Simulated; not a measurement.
NbAs (space group I4_1md, No. 109)

```cif
data_As4Nb4
_chemical_formula_sum 'Nb4 As4'
_space_group_name_H-M_alt 'I41md'
_space_group_IT_number 109
_space_group_name_Hall 'I 4bw -2'
_cell_length_a 3.43935
_cell_length_b 3.43935
_cell_length_c 11.59297
_cell_angle_alpha 90.000
_cell_angle_beta 90.000
_cell_angle_gamma 90.000
loop_
_atom_site_label
_atom_site_type_symbol
_atom_site_symmetry_multiplicity
_atom_site_Wyckoff_symbol
_atom_site_fract_x
_atom_site_fract_y
_atom_site_fract_z
_atom_site_occupancy
Nb1 Nb 4 a 0.00000 0.00000 0.74874 1
As1 As 4 a 0.00000 0.00000 0.16726 1
```
(The calculation used a cell of 4 atoms; values per cell refer to that cell.)

The values are results of an electronic-structure code, PBEsol, PAW, cutoff 420 eV, no spin-orbit coupling, not measurements. k-mesh 19×19×19 (Γ-centred); smearing 0.05 eV (Fermi–Dirac).

```json
{
  "volume_per_atom": "17.14 Å³",
  "density": "8.13 g/cm³",
  "band_gap": "zero",
  "total_energy": "-4654.993 eV/atom (σ→0; compares only within this code and set-up)"
}
```

Stability against distortions was not tested. All final runs are without spin polarisation. The zero gap agrees with the known nature of NbAs, a semimetal; its Weyl points appear only with spin-orbit coupling, which is left out here.
